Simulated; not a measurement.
A structure of HfS2 on PtSe2 (PtSe2 octahedral (1T); HfS2 octahedral (1T); facing atoms over hollows or bridges; layers strained to one cell) off equilibrium:

```xyz
6
Lattice="3.7067 0.0000 0.0000 -1.8534 3.2101 0.0000 0.0000 0.0000 26.6200" Properties=species:S:1:pos:R:3 pbc="T T T"
Se     1.8534     1.0700     9.0000
Pt     0.0000     0.0000    10.3100
Se     0.0000     2.1401    11.6200
S      1.8534     1.0700    14.7200
Hf     0.0000     2.1401    16.1700
S      0.0000     0.0000    17.6200
```

All values below come from PBE (plane waves to 420 eV, PAW). No spin–orbit coupling. Its k-point mesh 9×9×1, Fermi–Dirac width 0.01 eV. A dipole correction is on.

### Question
What forces act on the atoms (eV/Å, in the order given)?

### Answer
```tsv
atom	Fx	Fy	Fz
Se1	0.000	0.000	-0.270
Pt2	0.000	0.000	0.027
Se3	0.000	0.000	0.116
S4	0.000	0.000	0.390
Hf5	0.000	0.000	0.062
S6	0.000	0.000	-0.325
```
